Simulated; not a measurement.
Start of a relaxation of fcc Al (0 0 1) on zinc-blende GaSb (0 0 1) (film strained to the substrate, started from cuts of the bulks and a machine-learned relaxation; slabs Ga10Sb12 and Al30, which can lie off the formulas), prepared with a machine-learned potential:

```yaml
crystal:
  lattice:
    - [6.21261, 0.00000, 0.00259]
    - [0.00000, 6.21261, -0.00170]
    - [0.53057, -0.00846, 30.89296]
  atoms:
    - { symbol: Ga, position: [0.98516, 0.99931, 0.19207] }
    - { symbol: Ga, position: [0.48567, 0.49870, 0.19133] }
    - { symbol: Ga, position: [0.49592, 0.99547, 0.09204] }
    - { symbol: Ga, position: [0.99598, 0.49706, 0.09145] }
    - { symbol: Ga, position: [0.96761, 0.00079, 0.39345] }
    - { symbol: Ga, position: [0.46728, 0.50000, 0.39392] }
    - { symbol: Ga, position: [0.47576, 0.99988, 0.29278] }
    - { symbol: Ga, position: [0.97551, 0.50011, 0.29276] }
    - { symbol: Ga, position: [0.45924, 0.00133, 0.49300] }
    - { symbol: Ga, position: [0.95880, 0.50270, 0.49392] }
    - { symbol: Sb, position: [0.74128, 0.24746, 0.14135] }
    - { symbol: Sb, position: [0.23862, 0.74912, 0.14146] }
    - { symbol: Sb, position: [0.26474, 0.26411, 0.04046] }
    - { symbol: Sb, position: [0.75288, 0.74866, 0.03852] }
    - { symbol: Sb, position: [0.72107, 0.25031, 0.34332] }
    - { symbol: Sb, position: [0.22179, 0.74978, 0.34333] }
    - { symbol: Sb, position: [0.23077, 0.25028, 0.24217] }
    - { symbol: Sb, position: [0.72953, 0.74927, 0.24210] }
    - { symbol: Sb, position: [0.69603, 0.25832, 0.54481] }
    - { symbol: Sb, position: [0.20933, 0.74882, 0.54715] }
    - { symbol: Sb, position: [0.21116, 0.25128, 0.44385] }
    - { symbol: Sb, position: [0.71374, 0.75132, 0.44373] }
    - { symbol: Al, position: [0.95154, 0.89021, 0.69173] }
    - { symbol: Al, position: [0.55141, 0.09246, 0.68945] }
    - { symbol: Al, position: [0.74660, 0.48625, 0.69078] }
    - { symbol: Al, position: [0.35195, 0.69162, 0.69032] }
    - { symbol: Al, position: [0.15437, 0.29196, 0.69217] }
    - { symbol: Al, position: [0.05315, 0.58823, 0.62587] }
    - { symbol: Al, position: [0.65788, 0.78706, 0.62451] }
    - { symbol: Al, position: [0.86285, 0.18671, 0.62470] }
    - { symbol: Al, position: [0.45445, 0.39199, 0.61779] }
    - { symbol: Al, position: [0.25439, 0.99650, 0.62344] }
    - { symbol: Al, position: [0.94013, 0.89218, 0.82688] }
    - { symbol: Al, position: [0.53808, 0.09093, 0.82670] }
    - { symbol: Al, position: [0.73898, 0.49457, 0.82750] }
    - { symbol: Al, position: [0.34007, 0.68906, 0.82725] }
    - { symbol: Al, position: [0.13804, 0.29120, 0.82704] }
    - { symbol: Al, position: [0.04360, 0.59063, 0.75892] }
    - { symbol: Al, position: [0.64440, 0.79403, 0.75864] }
    - { symbol: Al, position: [0.84561, 0.19213, 0.75877] }
    - { symbol: Al, position: [0.44620, 0.39179, 0.75902] }
    - { symbol: Al, position: [0.24583, 0.98934, 0.75865] }
    - { symbol: Al, position: [0.93096, 0.89254, 0.96170] }
    - { symbol: Al, position: [0.52102, 0.09496, 0.96677] }
    - { symbol: Al, position: [0.72389, 0.48576, 0.96309] }
    - { symbol: Al, position: [0.32449, 0.69173, 0.96375] }
    - { symbol: Al, position: [0.11413, 0.28945, 0.95830] }
    - { symbol: Al, position: [0.03112, 0.59501, 0.89464] }
    - { symbol: Al, position: [0.63153, 0.79265, 0.89676] }
    - { symbol: Al, position: [0.82656, 0.18827, 0.89361] }
    - { symbol: Al, position: [0.43184, 0.39357, 0.89576] }
    - { symbol: Al, position: [0.23804, 0.99314, 0.89476] }
```

The numbers are results of PBE (plane waves to 420 eV, PAW), not measurements. Spin–orbit coupling is left out; the runs are not spin-polarised. Its k-point mesh 4×4×1, Fermi–Dirac width 0.05 eV.

Held fixed: cell quantities a, b, gamma; free forces relaxed under 0.04 eV/Å.

Task: What does it relax into, and how much energy is released?

Result: The energy falls by 0.335 eV, and the end has space group P1.

```yaml
crystal:
  lattice:
    - [6.21260, 0.00003, -0.01123]
    - [0.00002, 6.21254, 0.03038]
    - [0.46191, 0.15106, 30.72810]
  atoms:
    - { symbol: Ga, position: [0.00042, 0.00574, 0.19288] }
    - { symbol: Ga, position: [0.50312, 0.50357, 0.19037] }
    - { symbol: Ga, position: [0.49465, 0.00924, 0.08893] }
    - { symbol: Ga, position: [0.00700, 0.50393, 0.09049] }
    - { symbol: Ga, position: [0.98789, 0.99591, 0.39349] }
    - { symbol: Ga, position: [0.48596, 0.48928, 0.39476] }
    - { symbol: Ga, position: [0.49324, 0.99740, 0.29259] }
    - { symbol: Ga, position: [0.99402, 0.49991, 0.29316] }
    - { symbol: Ga, position: [0.48030, 0.98227, 0.49394] }
    - { symbol: Ga, position: [0.97845, 0.49607, 0.49785] }
    - { symbol: Sb, position: [0.75422, 0.24723, 0.14038] }
    - { symbol: Sb, position: [0.24723, 0.75791, 0.14138] }
    - { symbol: Sb, position: [0.32668, 0.33645, 0.03929] }
    - { symbol: Sb, position: [0.73662, 0.73256, 0.03833] }
    - { symbol: Sb, position: [0.73923, 0.24561, 0.34318] }
    - { symbol: Sb, position: [0.24187, 0.74567, 0.34378] }
    - { symbol: Sb, position: [0.24900, 0.25452, 0.24230] }
    - { symbol: Sb, position: [0.74694, 0.74971, 0.24218] }
    - { symbol: Sb, position: [0.69966, 0.25093, 0.54567] }
    - { symbol: Sb, position: [0.26160, 0.71074, 0.54963] }
    - { symbol: Sb, position: [0.22699, 0.24153, 0.44579] }
    - { symbol: Sb, position: [0.73849, 0.73998, 0.44383] }
    - { symbol: Al, position: [0.93491, 0.89489, 0.69148] }
    - { symbol: Al, position: [0.53483, 0.09832, 0.68948] }
    - { symbol: Al, position: [0.72765, 0.49435, 0.69047] }
    - { symbol: Al, position: [0.33324, 0.69735, 0.68860] }
    - { symbol: Al, position: [0.14133, 0.29859, 0.69155] }
    - { symbol: Al, position: [0.02429, 0.60322, 0.62551] }
    - { symbol: Al, position: [0.63839, 0.80260, 0.62337] }
    - { symbol: Al, position: [0.85296, 0.19515, 0.62624] }
    - { symbol: Al, position: [0.43589, 0.40850, 0.61446] }
    - { symbol: Al, position: [0.24339, 0.00954, 0.62182] }
    - { symbol: Al, position: [0.92572, 0.88753, 0.82619] }
    - { symbol: Al, position: [0.52528, 0.08983, 0.82600] }
    - { symbol: Al, position: [0.72462, 0.48925, 0.82702] }
    - { symbol: Al, position: [0.32520, 0.68973, 0.82623] }
    - { symbol: Al, position: [0.12645, 0.29006, 0.82685] }
    - { symbol: Al, position: [0.02871, 0.59318, 0.75956] }
    - { symbol: Al, position: [0.62922, 0.79426, 0.75963] }
    - { symbol: Al, position: [0.83180, 0.19312, 0.75903] }
    - { symbol: Al, position: [0.43064, 0.39432, 0.75912] }
    - { symbol: Al, position: [0.23198, 0.99280, 0.75916] }
    - { symbol: Al, position: [0.92627, 0.88840, 0.96279] }
    - { symbol: Al, position: [0.51525, 0.08072, 0.96314] }
    - { symbol: Al, position: [0.71504, 0.47389, 0.96305] }
    - { symbol: Al, position: [0.31974, 0.68657, 0.96354] }
    - { symbol: Al, position: [0.10687, 0.28149, 0.96228] }
    - { symbol: Al, position: [0.02186, 0.58717, 0.89648] }
    - { symbol: Al, position: [0.62469, 0.78429, 0.89638] }
    - { symbol: Al, position: [0.81871, 0.18418, 0.89334] }
    - { symbol: Al, position: [0.41843, 0.38597, 0.89687] }
    - { symbol: Al, position: [0.22406, 0.98457, 0.89441] }
```
